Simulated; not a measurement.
**TaSi2: point defects**

Start from an 18-atom supercell of TaSi$_{2}$ (space group P6_222, No. 180) at its relaxed geometry.

```xyz
18
Lattice="7.2058 -4.1603 0.0000 2.4019 4.1603 0.0000 0.0000 0.0000 6.6042" Properties=species:S:1:pos:R:3 pbc="T T T"
Ta     2.4019     0.0000     0.0000
Ta     7.2058     0.0000     0.0000
Ta     1.2010     2.0801     2.2014
Ta     3.6029    -2.0801     2.2014
Ta     6.0049    -2.0801     4.4028
Ta     3.6029     2.0801     4.4028
Si     7.2058    -2.8371     0.0000
Si     4.8039     1.3232     0.0000
Si     3.6580     0.6616     2.2014
Si     6.0599    -3.4987     2.2014
Si     8.4618    -0.6616     4.4028
Si     3.6580    -0.6616     4.4028
Si     2.4019     2.8371     0.0000
Si     4.8039    -1.3232     0.0000
Si     5.9498    -0.6616     2.2014
Si     1.1459    -0.6616     2.2014
Si     1.1459     0.6616     4.4028
Si     5.9498     0.6616     4.4028
```

One neutral defect a cell, atoms relaxed at fixed cell.

Calculations: PBE, no SOC, earlier PAW set.

```json
[
 {"variant": "perfect supercell", "largest displacement of a host atom from its site in the perfect cell": "–", "pressure": "0.0 GPa"},
 {"variant": "Ta vacancy", "largest displacement of a host atom from its site in the perfect cell": "[?]", "pressure": "[?]"},
 {"variant": "Ta on a Si site (antisite)", "largest displacement of a host atom from its site in the perfect cell": "0.13 Å", "pressure": "6.1 GPa"},
 {"variant": "Si vacancy, unshaken start", "largest displacement of a host atom from its site in the perfect cell": "0.14 Å", "pressure": "-1.3 GPa"},
 {"variant": "Si interstitial (started 1.72 Å from the nearest host atom)", "largest displacement of a host atom from its site in the perfect cell": "0.67 Å", "pressure": "13.9 GPa"},
 {"variant": "W on a Ta site", "largest displacement of a host atom from its site in the perfect cell": "0.03 Å", "pressure": "-2.2 GPa"}
]
```

Problem. Some entries are withheld; estimate them.

Solution. 
- Ta vacancy, largest displacement of a host atom from its site in the perfect cell: 0.15 Å
- Ta vacancy, pressure: -2.9 GPa

The cell is small, so the values are those of an ordered compound at a high defect concentration; dilute-limit values will differ. The Si vacancy started with the host atoms on their perfect sites; the other defects started slightly shaken. All final runs are without spin polarisation. An odd electron count without spin: Ta5Si12, Ta7Si11 and Ta5WSi12.
